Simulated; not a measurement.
A bare Li wire along [100], 5 atoms a period, relaxed period 3.305 Å, atoms at the same places across the axis at each strain, so the stiffness leaves out any sideways contraction or swelling.

```
strain  energy (meV a period)  axial force (nN)
------  ---------------------  ----------------
-0.015                   +2.5             -0.17
+0.015                   +2.6             +0.16
```

All values below come from PBE (plane waves to 420 eV, PAW). Mesh 1×1×18. No spin polarisation. Isolated but for its images some 11 Å away. An idealised model, cut from the bulk lattice. Symmetry and one short period hold its shape; lower forms weren't sought. Buckling under compression is shut out by symmetry and the short period. Energies are free energies at a Fermi–Dirac width of 0.05 eV, from the unstrained cell.

Largest distance between nuclei across the axis 4.5 Å.

Q: Work out the axial stiffness dF/dε in two ways, and what it means for a modulus.

A: From the forces: (+0.16 − (-0.17))/0.030 = 11.0 nN. From the energies: (E₊ + E₋)/(ε² c) = 0.0051 eV/(0.015² × 3.305 Å) = 6.86 eV/Å = 11.0 nN. The two agree to within 1 %. A modulus needs an area, which is a convention at this size: a disc as wide as the nuclei (4.5 Å) gives 69 GPa, one 2.5 Å wider 29 GPa.
